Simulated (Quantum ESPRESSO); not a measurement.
Output of a Quantum ESPRESSO run (abridged):

```
     G-vector sticks info
     --------------------
     sticks:   dense  smooth     PW     G-vecs:    dense   smooth      PW
     Sum        5181    2569    715               234185    82729   12107

     bravais-lattice index     =            5
     lattice parameter (alat)  =      14.1768  a.u.
     unit-cell volume          =    1734.7856 (a.u.)^3
     number of atoms/cell      =           14
     number of atomic types    =            3
     number of electrons       =       172.00
     number of Kohn-Sham states=          103
     kinetic-energy cutoff     =      50.0000  Ry
     charge density cutoff     =     400.0000  Ry
     scf convergence threshold =      1.0E-10
     mixing beta               =       0.4000
     number of iterations used =            8  plain     mixing
     Exchange-correlation= SLA  PW   PSX  PSC
                           (   1   4  10   8   0   0   0)

     crystal axes: (cart. coord. in units of alat)
               a(1) = (   0.454378  -0.262336   0.851305 )
               a(2) = (   0.000000   0.524671   0.851305 )
               a(3) = (  -0.454378  -0.262336   0.851305 )

     reciprocal axes: (cart. coord. in units 2 pi/alat)
               b(1) = (  1.100404 -0.635319  0.391556 )
               b(2) = (  0.000000  1.270637  0.391556 )
               b(3) = ( -1.100404 -0.635319  0.391556 )

     ./sc_pbesol_v1.uspp.F.UPF
     Pseudo is Ultrasoft + core correction, Zval = 11.0
     Using radial grid of  849 points,  6 beta functions with:
     Q(r) pseudized with  6 coefficients,  rinner =    1.200   1.200   1.200
                                                       1.200   1.200

     ./cu_pbesol_v1.2.uspp.F.UPF
     Pseudo is Ultrasoft + core correction, Zval = 19.0
     Using radial grid of  867 points,  6 beta functions with:
     Q(r) pseudized with  8 coefficients,  rinner =    1.150   1.150   1.150
   [... lines left out ...]
        10        Se     tau(  10) = (   0.1473095  -0.2576083   1.0797868  )
        11        Se     tau(  11) = (  -0.1494405  -0.2563779   1.4741283  )
        12        Se     tau(  12) = (   0.1494405   0.2563779   1.0797868  )
        13        Se     tau(  13) = (   0.2967501  -0.0012304   1.4741283  )
        14        Se     tau(  14) = (  -0.2967501   0.0012304   1.0797868  )

     number of k points=     6  Gaussian smearing, width (Ry)=  0.0037
                       cart. coord. in units 2pi/alat
        k(    1) = (   0.0000000   0.0000000   0.0000000), wk =   0.0740741
        k(    2) = (  -0.3668014  -0.2117729   0.1305186), wk =   0.4444444
        k(    3) = (  -0.3668014   0.2117729   0.2610371), wk =   0.4444444
        k(    4) = (   0.3668014   0.6353187   0.0000000), wk =   0.4444444
        k(    5) = (   0.0000000   0.0000000   0.3915557), wk =   0.1481481
        k(    6) = (   0.7336028   0.4235458   0.1305186), wk =   0.4444444

     Dense  grid:   234185 G-vectors     FFT dimensions: (  96,  96,  96)

     Smooth grid:    82729 G-vectors     FFT dimensions: (  64,  64,  64)

     Initial potential from superposition of free atoms

     starting charge     165.9951, renormalised to     172.0000
     Self-consistent Calculation

     iteration #  1     ecut=    50.00 Ry     beta= 0.40
     Davidson diagonalization with overlap
     ethr =  1.00E-02,  avg # of iterations =  3.3

     total energy              =   -2868.59423983 Ry
     estimated scf accuracy    <       5.02357821 Ry

     iteration #  2     ecut=    50.00 Ry     beta= 0.40
     Davidson diagonalization with overlap
     ethr =  2.92E-03,  avg # of iterations =  4.5

     total energy              =   -2869.86490336 Ry
     estimated scf accuracy    <       1.05878919 Ry

     iteration #  3     ecut=    50.00 Ry     beta= 0.40
     Davidson diagonalization with overlap
     ethr =  6.16E-04,  avg # of iterations =  2.0

     total energy              =   -2870.04013016 Ry
     estimated scf accuracy    <       0.16973725 Ry

   [... 10 blocks of this kind left out ...]

     iteration # 14     ecut=    50.00 Ry     beta= 0.40
     Davidson diagonalization with overlap
     ethr =  3.08E-12,  avg # of iterations =  7.7

     total energy              =   -2870.06659796 Ry
     estimated scf accuracy    <          1.4E-09 Ry

     iteration # 15     ecut=    50.00 Ry     beta= 0.40
     Davidson diagonalization with overlap
     ethr =  8.01E-13,  avg # of iterations =  4.3
     End of self-consistent calculation

          k = 0.0000 0.0000 0.0000 ( 10335 PWs)   bands (ev):

  -101.9693-101.9683-101.9683-101.9676-101.9676-101.9666 -59.5854 -59.5854
   -59.5824 -59.5821 -59.5794 -59.5794 -59.5340 -59.5332 -59.5332 -59.5315
   -59.5314 -59.5314 -59.4977 -59.4974 -59.4974 -59.4946 -59.4946 -59.4941
   -40.1730 -40.1700 -18.9271 -18.9159 -18.9031 -18.9031 -18.8738 -18.8738
    -4.6152  -3.5925  -3.5050  -3.5050  -3.4421  -3.4421   3.4289   4.0512
     4.0512   4.1215   4.1215   4.5016   4.9638   5.2360   5.4710   5.6619
     5.6619   5.8526   5.8526   5.9374   5.9374   6.0017   6.2229   6.2229
     6.9068   6.9168   6.9992   6.9992   7.0196   7.0491   7.2387   7.2387
     7.3840   7.3840   7.5950   7.6213   7.6762   7.6890   7.6890   7.7120
     7.7120   7.8095   7.8095   8.3061   8.3061   8.4522   8.4522   8.7729
     8.8333   8.8979   8.8979   9.6781   9.9822   9.9822  10.7644  11.2195
    11.2195  11.2386  11.2767  11.5220  11.5220  12.2669  12.3635  12.3635
    12.4739  12.4739  13.9253  13.9253  14.0427  14.3424  14.5207

          k =-0.3668-0.2118 0.1305 ( 10361 PWs)   bands (ev):

  -101.9692-101.9686-101.9685-101.9675-101.9673-101.9668 -59.5856 -59.5850
   -59.5830 -59.5818 -59.5798 -59.5789 -59.5342 -59.5333 -59.5329 -59.5319
   -59.5314 -59.5311 -59.4977 -59.4975 -59.4974 -59.4946 -59.4945 -59.4942
   -40.1724 -40.1706 -18.9248 -18.9184 -18.9051 -18.8984 -18.8786 -18.8716
    -4.3489  -3.7819  -3.5900  -3.5524  -3.4812  -3.4473   3.5192   3.8246
     3.9304   4.0825   4.2724   5.2314   5.2604   5.3708   5.3836   5.5761
     5.6224   5.6947   5.7605   5.8633   5.9260   5.9622   6.2406   6.3689
     6.9102   6.9399   6.9676   7.0136   7.1035   7.1293   7.2064   7.2852
     7.4066   7.4619   7.5372   7.6074   7.6805   7.7032   7.7307   7.7672
     7.7714   7.8397   7.9270   8.0885   8.1260   8.2192   8.5570   8.6654
     8.6960   8.9034   9.0466   9.1181   9.3547   9.6657  10.8539  10.9801
    11.3564  11.4889  11.6345  11.7072  11.9037  12.0366  12.3486  12.4397
    12.8395  13.0102  13.3868  13.6445  13.9094  14.4442  14.5216

   [... 4 blocks of this kind left out ...]

   [... lines left out ...]
     the Fermi energy is    10.4859 ev
!    total energy              =   -2870.06659796 Ry
   [... lines left out ...]
     atom    2 type  1   force =     0.00000000   -0.00000000   -0.00037536
     atom    3 type  2   force =    -0.00065670    0.00042756   -0.00122866
     atom    4 type  2   force =     0.00065670   -0.00042756    0.00122866
     atom    5 type  2   force =    -0.00004193   -0.00078250   -0.00122866
     atom    6 type  2   force =     0.00004193    0.00078250    0.00122866
     atom    7 type  2   force =     0.00069863    0.00035493   -0.00122866
     atom    8 type  2   force =    -0.00069863   -0.00035493    0.00122866
     atom    9 type  3   force =    -0.00011659    0.00006731    0.00504231
     atom   10 type  3   force =     0.00011659   -0.00006731   -0.00504231
     atom   11 type  3   force =     0.00000000   -0.00013463    0.00504231
     atom   12 type  3   force =    -0.00000000    0.00013463   -0.00504231
     atom   13 type  3   force =     0.00011659    0.00006732    0.00504231
     atom   14 type  3   force =    -0.00011659   -0.00006732   -0.00504231

     Total force =     0.012872     Total SCF correction =     0.000004

          total   stress  (Ry/bohr**3)                   (kbar)     P=      -27.62
  -0.00018260   0.00000000  -0.00000000          -26.86        0.00       -0.00
   0.00000000  -0.00018260  -0.00000000            0.00      -26.86       -0.00
   0.00000000  -0.00000000  -0.00019815            0.00       -0.00      -29.15

   JOB DONE.
```

What input produced this log?

Other spellings and defaults could give the same log, and not every line can be read from it. The input that was run (DFT, PBEsol, plane waves, GBRV 1.5 ultrasoft (PBESOL) pseudopotentials):

```fortran
&CONTROL
  calculation = 'scf'
  prefix = 'pwscf'
  outdir = './work'
  pseudo_dir = './'
  tprnfor = .true.
  tstress = .true.
/
&SYSTEM
  ibrav = 5
  A = 7.5020384350
  cosAB = 0.587080362428
  nat = 14
  ntyp = 3
  ecutwfc = 50
  ecutrho = 400
  occupations = 'smearing'
  smearing = 'gaussian'
  degauss = 0.0036749
/
&ELECTRONS
  conv_thr = 1.0d-10
  mixing_beta = 0.4
/
ATOMIC_SPECIES
Sc    44.9559  sc_pbesol_v1.uspp.F.UPF
Cu    63.5460  cu_pbesol_v1.2.uspp.F.UPF
Se    78.9710  se_pbesol_v1.uspp.F.UPF
ATOMIC_POSITIONS {crystal}
Sc    0.1662300000    0.1662300000    0.1662300000
Sc    0.8337700000    0.8337700000    0.8337700000
Cu    0.0240700000    0.7234900000    0.3722600000
Cu    0.9759300000    0.2765100000    0.6277400000
Cu    0.3722600000    0.0240700000    0.7234900000
Cu    0.6277400000    0.9759300000    0.2765100000
Cu    0.7234900000    0.3722600000    0.0240700000
Cu    0.2765100000    0.6277400000    0.9759300000
Se    0.2514400000    0.9045300000    0.5756400000
Se    0.7485600000    0.0954700000    0.4243600000
Se    0.5756400000    0.2514400000    0.9045300000
Se    0.4243600000    0.7485600000    0.0954700000
Se    0.9045300000    0.5756400000    0.2514400000
Se    0.0954700000    0.4243600000    0.7485600000
K_POINTS {automatic}
3 3 3  0 0 0
```

The starting cell comes from a database of computed structures (which also holds hypothetical and non-ambient phases and stackings), without a prior relaxation at this level.
